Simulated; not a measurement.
The reference is GaN in the wurtzite structure (space group P6_3mc, No. 186; a = 3.218 Å, c = 5.243 Å). Axes: x lies along a and z along c of the hexagonal cell.

Level of theory: PBE, without spin-orbit coupling.

Base values:

| Quantity | Result |
|---|---|
| Electron mass | 0.14 mₑ along c, 0.16 mₑ across (at Γ) |
| Band gap | 1.71 eV |

Perturbation: a pure shear with ε_xz = ε_zx = 0.0167; the atoms relax in the strained cell.

Question: Predict the new electron mass, band gap, energy relative to the base and stress.

Answer: The electron mass changes from 0.14 mₑ along c, 0.16 mₑ across (at Γ) to 0.14 mₑ along z, 0.16 mₑ across (at Γ); the band gap shrinks by 0.08 eV, from 1.71 eV to 1.63 eV; the energy goes up by 3.7 meV/atom; the stress (xx, yy, zz, yz, xz, xy; compression positive) is (-0.08, 0.05, 0.08, 0.00, -2.98, 0.00) GPa.

Masses are band curvatures over ±0.01 Å⁻¹ around the edge. Semilocal Kohn–Sham gaps tend to fall short of experiment. Whether these cells are dynamically stable was not tested.
